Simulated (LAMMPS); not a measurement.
System: Mo (bcc), 1024 atoms, at 1740 K and 0 GPa, heated as the crystal.

Level of theory: classical MD, pair style meam, file MoCoNiVFeAlCr_2nn.meam, run in LAMMPS.

```tsv
angle (°)	probability per degree, Mo-Mo-Mo
40.50	0.0000
43.50	0.0002
46.50	0.0023
49.50	0.0112
52.50	0.0245
55.50	0.0263
58.50	0.0164
61.50	0.0078
64.50	0.0066
67.50	0.0095
70.50	0.0108
73.50	0.0085
76.50	0.0048
79.50	0.0028
82.50	0.0039
85.50	0.0075
88.50	0.0111
91.50	0.0107
94.50	0.0072
97.50	0.0040
100.5	0.0037
103.5	0.0058
106.5	0.0085
109.5	0.0097
112.5	0.0092
115.5	0.0094
118.5	0.0121
121.5	0.0166
124.5	0.0191
127.5	0.0168
130.5	0.0112
133.5	0.0059
136.5	0.0024
139.5	0.0008
142.5	0.0002
145.5	0.0001
148.5	0.0000
151.5	0.0000
154.5	0.0000
157.5	0.0001
160.5	0.0003
163.5	0.0009
166.5	0.0024
169.5	0.0046
172.5	0.0070
175.5	0.0071
178.5	0.0031
```

Angles are between neighbours within 3.86 Å of the central atom, which takes in the first two shells of bcc (14 atoms).

Main features:
- state found: crystal; no diffusion seen in 30 ps
- most common Mo-Mo-Mo angle: in the 3° bin centred on 55.5° (mean of all 96°)
